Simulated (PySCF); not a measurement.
PySCF 2.14.0, B3LYP/def2-svp, cosx: In(Me)3(PH3) (P.[CH3][In]([CH3])[CH3]), 17 atoms. The geometry is a generated start, not checked to be a minimum at this level.

```python
import time
import numpy
from pyscf import lib
from pyscf import gto, scf, dft, mp, cc, sgx
lib.logger.TIMER_LEVEL = 4
t0 = time.perf_counter()

mol = gto.M(
    atom='''
In     0.04910000     0.37130000     0.68620000
C      2.27480000     0.45460000     0.54190000
H      2.71050000    -0.52720000     0.72280000
H      2.68990000     1.15180000     1.26710000
H      2.56140000     0.78840000    -0.45420000
C     -0.95150000    -1.29310000     1.79220000
H     -1.37190000    -1.99660000     1.07690000
H     -1.76020000    -0.92140000     2.41880000
H     -0.24070000    -1.82490000     2.42240000
C     -1.16500000     2.08530000    -0.08000000
H     -1.96210000     2.34320000     0.61480000
H     -1.61790000     1.81370000    -1.03150000
H     -0.54130000     2.96410000    -0.23360000
P     -0.12820000    -1.08600000    -1.94310000
H      0.67600000    -2.16060000    -2.28150000
H      0.06560000    -0.44870000    -3.15620000
H     -1.28850000    -1.71390000    -2.36310000
''',
    basis='def2-svp',
    ecp={'In': 'def2-svp'},
    max_memory=4000,
    verbose=4,
)
mf = dft.RKS(mol, xc='b3lyp')
mf = sgx.sgx_fit(mf, pjs=True)
mf.with_df.dfj = True
mf.with_df.grids_level_i = 1
mf.with_df.grids_level_f = 3
mf.chkfile = None
mf.kernel()
print('SCF converged:', mf.converged)
print('E(SCF) = %.10f' % mf.e_tot)
print('basis functions:', mol.nao_nr())
print('integrals held in memory:', getattr(mf, '_eri', None) is not None)
t1 = time.perf_counter()
print('wall of the SCF part: %.3f s' % (t1 - t0))
print('run ended')
```

```bash
OMP_NUM_THREADS=32 OPENBLAS_NUM_THREADS=1 python -u run.py
```

The program reports basis functions: 146.

Machine: one whole node, Arm Neoverse V2, 96 cores on 1 socket, no SMT, 1 L3 cache group.

On 32 threads, 1 BLAS thread this takes 8.2 s. Each time is the median wall time of two to five repeats, run one at a time on the otherwise empty machine; start-up is included. Processes are pinned to neighbouring cores unless said otherwise. The times hold for this build (PyPI wheel: OpenMP (GNU), a bundled serial OpenBLAS 0.3.3 under its C layer, NumPy's threaded OpenBLAS held to generic ARMv8 kernels, libcint, Libxc). Scratch files lie in a memory file system.

**Question.** Speed this job up; the result has to stay within 1.0 meV/atom in energy. Keep to 32 cores.

**Answer.** Several could match; the one computed here: going from two_electron_scheme = COSX exchange (sgx_fit, pjs) with fitted J, mol.max_memory = 4000 MB, mf.with_df.grids_level_i = 1, mf.with_df.grids_level_f = 3 to two_electron_scheme = exact four-centre integrals, mol.max_memory = 200000 MB, one of the fastest among the values tried that keep the result.

```diff
-    max_memory=4000,
+    max_memory=200000,
-mf = sgx.sgx_fit(mf, pjs=True)
-mf.with_df.dfj = True
-mf.with_df.grids_level_i = 1
-mf.with_df.grids_level_f = 3
```

Time: 8.2 s to 3.0 s (2.7× as fast). These two results differ by: energy 0.30 meV/atom. Others tried: two_electron_scheme = exact four-centre integrals, mol.max_memory = 4000 MB, aux = not set, mf.with_df.grids_level_i = not set, mf.with_df.grids_level_f = not set (3.0 s); two_electron_scheme = density fitting, mol.max_memory = 4000 MB, aux = def2-universal-jkfit, mf.with_df.grids_level_i = not set, mf.with_df.grids_level_f = not set (3.2 s); two_electron_scheme = density fitting, mol.max_memory = 4000 MB, aux = autoaux, mf.with_df.grids_level_i = not set, mf.with_df.grids_level_f = not set (3.4 s); two_electron_scheme = density fitting of J alone, exact K, mol.max_memory = 4000 MB, aux = chosen by PySCF (default), mf.with_df.grids_level_i = not set, mf.with_df.grids_level_f = not set (3.6 s); two_electron_scheme = COSX exchange (sgx_fit, pjs) with fitted J, mol.max_memory = 4000 MB, aux = chosen by PySCF (default), mf.with_df.grids_level_i = 1, mf.with_df.grids_level_f = 1 (5.4 s); two_electron_scheme = COSX exchange (sgx_fit, pjs) with fitted J, mol.max_memory = 4000 MB, aux = chosen by PySCF (default), mf.with_df.grids_level_i = 2 (default), mf.with_df.grids_level_f = 2 (default) (7.7 s); two_electron_scheme = COSX exchange (sgx_fit, pjs=False) with fitted J, mol.max_memory = 4000 MB, aux = chosen by PySCF (default), mf.with_df.grids_level_i = 2 (default), mf.with_df.grids_level_f = 2 (default) (8.0 s); two_electron_scheme = COSX exchange (sgx_fit, pjs) with fitted J, mol.max_memory = 4000 MB, aux = chosen by PySCF (default), mf.with_df.grids_level_i = 1, mf.with_df.grids_level_f = 4 (11 s); two_electron_scheme = exact four-centre integrals, mol.max_memory = 500 MB, aux = not set, mf.with_df.grids_level_i = not set, mf.with_df.grids_level_f = not set (13 s). 1 further setting of this study gave no repeated timing (cut by our limit, run once, or disturbed). 2 planned settings were not run, for want of time.
